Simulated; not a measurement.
# Antifluorite Rb2S

The numbers are results of RPBE (plane waves, PAW), not measurements.

Numerical settings: plane-wave cutoff 520 eV, 8×8×8 k mesh, Fermi–Dirac smearing 0.01 eV, scalar-relativistic PAW data made under PBE.

Cell (measured lattice):

```xyz
3
Lattice="0.0000 3.8249 3.8249 3.8249 0.0000 3.8249 3.8249 3.8249 0.0000" Properties=species:S:1:pos:R:3 pbc="T T T"
Rb     1.9124     1.9124     1.9124
Rb     5.7374     5.7374     5.7374
S      0.0000     0.0000     0.0000
```

```
Property                                      Result
-------------------------------------------  -------
band gap                                     2.38 eV
smallest direct gap on the k points sampled  2.80 eV
```

Note: cell and atoms aren't relaxed at this level (pressure 2.5 GPa).

Spin–orbit coupling is not included.

Static lattice: no zero-point or thermal effects.

The program is a quantum-chemistry and plane-wave code.
